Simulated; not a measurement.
Relaxation of the outer planes of the (111) surface of ScAl3 in its 1x1 cell (cut with top plane 3 Al + Sc, bottom plane 3 Al + Sc), outermost plane spacing 2.37 Å in the ideal cut.

These are PBE (plane waves to 420 eV, PAW) values and carry that method's errors.

Model: 28-atom slab, Al21Sc7, 14.2 Å thick at the start, 8x8x1 mesh, Fermi-Dirac 0.1 eV, dipole correction, all atoms relaxed; held to the start's symmetry, so lower structures may exist; no spin, no spin-orbit, no U.

| plane | atoms | bulk spacing to the next (Å) | relaxed spacing (Å) | change (%) | rumpling (Å) |
|---|---|---|---|---|---|
| 1 | 3 Al + Sc | 2.371 | [?] | [?] | [?] |
| 2 | 3 Al + Sc | 2.371 | 2.399 | 1.2 | 0.08 (Al outermost) |

### Question
Some entries are withheld; supply them.

### Answer

- 1, relaxed spacing (Å): 2.442
- 1, change (%): 3.0
- 1, rumpling (Å): 0.18 (Al outermost)
